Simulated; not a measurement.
**PBE against r2SCAN: La, tensor shear ε_yz = +0.59 %**

Start from La (space group P6_3/mmc, No. 194; a = 3.7695 Å, c = 12.1136 Å; relaxed with 0.1 eV smearing). Axes: x lies along a and z along c of the hexagonal cell.

(Cell as relaxed with PBE.)

Levels (PAW): PBE (420 eV, scalar-relativistic without spin-orbit coupling); r2SCAN (500 eV, no spin-orbit coupling).

Each level relaxes its own structure.

```csv
base,PBE,r2SCAN
volume per atom,37.27 Å³,37.40 Å³
lattice parameter a,3.769 Å,3.784 Å
band gap,zero,zero
```

It is then changed as follows: tensor shear ε_yz = +0.59 % (engineering shear γ = 0.0118), atoms relaxed at fixed cell.

| quantity | PBE | r2SCAN |
|---|---|---|
| stress (xx, yy, zz, yz, xz, xy; compression positive) | (0.0, 0.0, 0.0, -0.2, 0.0, 0.0) GPa | [?] |
| shortest interatomic distance | 3.708 Å | [?] |
| energy relative to the base (free energy F) | +0.2 meV/atom | [?] |
| band gap | zero | [?] |

**Question.** Given the PBE results, estimate those of r2SCAN.

**Answer.** 
- stress (xx, yy, zz, yz, xz, xy; compression positive), r2SCAN: (0.0, 0.0, 0.0, -0.1, 0.0, 0.0) GPa
- shortest interatomic distance, r2SCAN: 3.704 Å
- energy relative to the base (free energy F), r2SCAN: +0.2 meV/atom
- band gap, r2SCAN: zero

PBE's shortest interatomic distance lies 0.0045 Å above r2SCAN's (0.1 %); the two agree on the energy relative to the base and band gap. Neither level is exact; r2SCAN is the comparison here, not a measurement.

The cells carry an imposed strain or load. No phonon test of stability was made.
